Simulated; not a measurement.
Cubic perovskite KZnF3 was calculated with PBE (PAW).

Settings: plane-wave cutoff 520 eV, 6×6×6 k mesh, perturbation theory, scalar-relativistic PAW data made under PBE.

Computed at the level's own relaxed cell.

```cif
data_F3KZn
_chemical_formula_sum 'K1 Zn1 F3'
_space_group_name_H-M_alt 'Pm-3m'
_space_group_IT_number 221
_space_group_name_Hall '-P 4 2 3'
_cell_length_a 4.12761
_cell_length_b 4.12761
_cell_length_c 4.12761
_cell_angle_alpha 90.000
_cell_angle_beta 90.000
_cell_angle_gamma 90.000
loop_
_atom_site_label
_atom_site_type_symbol
_atom_site_symmetry_multiplicity
_atom_site_Wyckoff_symbol
_atom_site_fract_x
_atom_site_fract_y
_atom_site_fract_z
_atom_site_occupancy
K1 K 1 a 0.00000 0.00000 0.00000 1
Zn1 Zn 1 b 0.50000 0.50000 0.50000 1
F1 F 3 c 0.00000 0.50000 0.50000 1
```

Harmonic phonon frequencies (cm⁻¹; i marks an imaginary mode; at Γ without the LO shift):

```csv
q point,frequencies
Γ,0 0 0 114 114 114 144 144 144 174 174 174 376 376 376
X,86 86 98 98 143 154 162 162 165 165 170 287 371 371 412
M,48 96 106 106 121 161 161 163 163 226 248 250 250 365 458
R,44 44 44 118 118 118 222 222 222 225 225 231 231 231 490
```

No imaginary mode appears at these points.

The relaxation kept the cubic symmetry, and the real frequencies show that the cell is stable against small distortions at these four points.

The program is a first-principles code.
